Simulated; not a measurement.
For TeO2 (Pbca, No. 61), PBE (PAW) gives:

| Item | Value |
|---|---|
| cohesive energy | 3.87 eV/atom |
| band gap | 2.31 eV |

### Question
What does HSE06 (plane waves, PAW) give for the same quantities?

### Answer

- cohesive energy: 3.49 eV/atom (falls by 0.38 eV/atom)
- band gap: 3.60 eV (increases by 1.29 eV)

Changes are worked out from the printed values.

Unless a cell is named, each level is at its own relaxed cell (PBE 16.75, HSE06 16.60 Å³/atom).

Levels without +SOC leave out spin–orbit coupling, which shifts energies and cells of such heavy elements.

Spin–orbit coupling is included only where a level's name says +SOC; with heavier elements it mostly lowers gaps and can invert bands. Density-functional gaps are differences of (generalised) Kohn–Sham levels.

The program's density-functional and Hartree–Fock values are scalar-relativistic unless marked +SOC, with PAW data made under PBE.
